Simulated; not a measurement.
The parent structure is LiNbO₃ (space group R3c, No. 161).

```yaml
crystal:
  lattice:
    - [2.59494, 1.49819, 4.67151]
    - [-2.59494, 1.49819, 4.67151]
    - [0.00000, -2.99637, 4.67151]
  atoms:
    - { symbol: Li, position: [0.28074, 0.28074, 0.28074] }
    - { symbol: Li, position: [0.78074, 0.78074, 0.78074] }
    - { symbol: Nb, position: [0.99950, 0.99950, 0.99950] }
    - { symbol: Nb, position: [0.49950, 0.49950, 0.49950] }
    - { symbol: O, position: [0.10960, 0.35709, 0.72016] }
    - { symbol: O, position: [0.72016, 0.10960, 0.35709] }
    - { symbol: O, position: [0.35709, 0.72016, 0.10960] }
    - { symbol: O, position: [0.22016, 0.85709, 0.60960] }
    - { symbol: O, position: [0.85709, 0.60960, 0.22016] }
    - { symbol: O, position: [0.60960, 0.22016, 0.85709] }
```

Cartesian axes are those of the cell as printed.

The values are results of PBE (PAW, no spin-orbit coupling), not measurements.

Base values:

| Property | Value |
|---|---|
| Smallest direct gap | 3.59 eV |
| Shortest interatomic distance | 1.884 Å |

Perturbation: uniaxial strain ε_xx = −3.00 %, all other strain components held at zero, atoms relaxed at fixed cell.

Problem. How does this affect the stress?

Solution. The stress (xx, yy, zz, yz, xz, xy; compression positive) is (6.07, 2.00, 2.05, 0.37, 0.00, 0.00) GPa.

Problem. What does the calculation give for the smallest direct gap after the change?

Solution. The smallest direct gap shrinks by 0.06 eV to 3.53 eV.

Problem. What happens to the shortest interatomic distance?

Solution. The shortest interatomic distance decreases by 0.0155 Å (1.884 Å → 1.869 Å).

No phonon test of stability was made.
